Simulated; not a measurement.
Base system: RbBr in the rock salt structure (space group Fm-3m, No. 225; a = 7.018 Å). Axes: x, y, z lie along the cube axes.

Level of theory: PBE/PAW, no spin-orbit coupling.

Before the change:

The pressure comes out as 0.0 kbar. The valence-band top at Γ is 0.00, 0.00, 0.00 eV.

It is then changed as follows: tensile biaxial strain of 2.50 % in the plane normal to [111], as in epitaxy on a mismatched substrate; the out-of-plane cell vector and the atoms relax.

Task: What does the calculation give for the pressure after the change?

Result: The pressure (mean of the normal stresses, compression positive) goes from zero to -2.7 kbar.

Task: What does the calculation give for the ratio −ε⊥/ε∥ after the change?

Result: The ratio −ε⊥/ε∥ comes out as 1.06.

Task: What does the calculation give for the valence-band top at Γ after the change?

Result: The valence-band top at Γ (three highest levels, from the VBM) becomes 0.00, -0.07, -0.07 eV (base: 0.00, 0.00, 0.00 eV).

Task: What does the calculation give for the hole mass after the change?

Result: The hole mass is 0.82 mₑ out of plane, 2.9 mₑ in plane (at Γ).

The levels and masses belong to the bands next to the band gap. Masses are band curvatures over ±0.01 Å⁻¹ around the edge. Whether these cells are dynamically stable was not tested.
